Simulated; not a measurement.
A structure of zinc blende HgS, (111) cell, strained to HgSe (HgS held in this type, which need not be the stable form; held in plane at the lattice of HgSe) off equilibrium:

```yaml
crystal:
  lattice:
    - [4.42679, 0.00000, 0.00000]
    - [-2.21340, 3.83371, 0.00000]
    - [0.00000, 0.00000, 10.04995]
  atoms:
    - { symbol: Hg, position: [0.00000, 0.00000, 0.00000] }
    - { symbol: S, position: [0.00000, 0.00000, 0.25000] }
    - { symbol: Hg, position: [0.33333, 0.66667, 0.33333] }
    - { symbol: S, position: [0.33333, 0.66667, 0.58333] }
    - { symbol: Hg, position: [0.66667, 0.33333, 0.66667] }
    - { symbol: S, position: [0.66667, 0.33333, 0.91667] }
```

All values below come from PBE (plane waves to 420 eV, PAW). Scalar-relativistic, without spin–orbit coupling. Its k-point mesh 9×9×3, Fermi–Dirac width 0.01 eV.

### Question
What forces act on the atoms (eV/Å, in the order given), and what is the pressure?

### Answer
| atom | Fx | Fy | Fz |
|---|---|---|---|
| Hg1 | 0.000 | 0.000 | -0.277 |
| S2 | 0.000 | 0.000 | 0.277 |
| Hg3 | 0.000 | 0.000 | -0.277 |
| S4 | 0.000 | 0.000 | 0.277 |
| Hg5 | 0.000 | 0.000 | -0.277 |
| S6 | 0.000 | 0.000 | 0.277 |

Pressure: -1.96 GPa.
